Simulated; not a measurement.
BaMg2FeH8: response to strain

Base system: BaMg2FeH8 (space group P-3m1, No. 164; non-magnetic; a cell from a computed database, its experimental status unchecked).

```xyz
12
Lattice="4.5346 0.0000 0.0000 -2.2673 3.9271 0.0000 0.0000 0.0000 6.9112" Properties=species:S:1:pos:R:3 pbc="T T T"
Ba     0.0000     0.0000     3.4556
Mg     2.2673     1.3090     6.1429
Mg     0.0000     2.6180     0.7683
Fe     0.0000     0.0000     0.0000
H      1.0863     0.6272     0.9355
H      1.1810     3.2999     5.9756
H      3.4483     0.6272     0.9355
H     -1.1810     3.2999     5.9756
H      2.2673     2.6727     0.9355
H      0.0000     1.2543     5.9756
H      2.2673     1.3090     4.2311
H      0.0000     2.6180     2.6801
```

Cartesian axes are those of the cell as printed.

Strains are applied to the cell and any free atomic positions relax; under biaxial strain the out-of-plane vector relaxes too.

Level of theory: r2SCAN (plane waves to 500 eV, PAW, without spin-orbit coupling), earlier PAW set.

Notes on the quantities. pressure: mean of the normal stresses, compression positive.

```json
[
 {"variant": "base", "smallest direct gap": "2.08 eV", "band gap": "1.92 eV", "pressure": "-0.01 GPa", "shortest interatomic distance": "1.565 Å"},
 {"variant": "biaxial strain −1.81 %, plane normal [001], relaxed out of plane", "smallest direct gap": "2.03 eV", "band gap": "1.89 eV", "pressure": "1.81 GPa", "shortest interatomic distance": "1.559 Å"},
 {"variant": "biaxial strain −1.13 %, plane normal [001], relaxed out of plane", "smallest direct gap": "2.05 eV", "band gap": "1.91 eV", "pressure": "1.09 GPa", "shortest interatomic distance": "1.561 Å"},
 {"variant": "biaxial strain +1.32 %, plane normal [001], relaxed out of plane", "smallest direct gap": "2.11 eV", "band gap": "1.94 eV", "pressure": "-1.16 GPa", "shortest interatomic distance": "1.569 Å"},
 {"variant": "biaxial strain +4.36 %, plane normal [001], relaxed out of plane", "smallest direct gap": "2.15 eV", "band gap": "1.95 eV", "pressure": "-3.31 GPa", "shortest interatomic distance": "1.578 Å"},
 {"variant": "isotropic strain −5.93 %", "smallest direct gap": "2.27 eV", "band gap": "2.04 eV", "pressure": "14.52 GPa", "shortest interatomic distance": "1.540 Å"},
 {"variant": "isotropic strain −2.79 %", "smallest direct gap": "2.17 eV", "band gap": "1.98 eV", "pressure": "5.56 GPa", "shortest interatomic distance": "1.553 Å"}
]
```

Whether these cells are dynamically stable was not tested. Seeded moments were not kept for the base. All final runs are without spin polarisation.

The program is an electronic-structure code.
